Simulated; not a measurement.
**KF, response to strain**

The parent structure is KF in the rock salt structure (space group Fm-3m, No. 225).

```
KF
1.0
    0.00000     2.71037     2.71037
    2.71037     0.00000     2.71037
    2.71037     2.71037     0.00000
K F
1 1
Direct
  0.00000   0.00000   0.00000
  0.50000   0.50000   0.50000
```

Cartesian axes are those of the cell as printed.

Strains are applied to the cell and any free atomic positions relax; under biaxial strain the out-of-plane vector relaxes too.

Method: PBE/PAW, no SOC.

```csv
"biaxial strain, plane normal [001], relaxed out of plane (%)",band gap (eV)
-3,6.16
-2.5,6.13
-2,6.10
-1.5,6.06
-1,?
-0.5,6.00
0,5.96
```

Task: Fit E_g = E₀ + Dε (ε in %) to the rows shown and predict the withheld row.

Result: Least squares on the printed values gives E₀ = 5.96 eV, D = -66.5 meV per % of strain (largest residual 0.00 eV); this predicts 6.03 eV, and the run gives 6.03 eV, in agreement.

Stability against distortions was not tested.
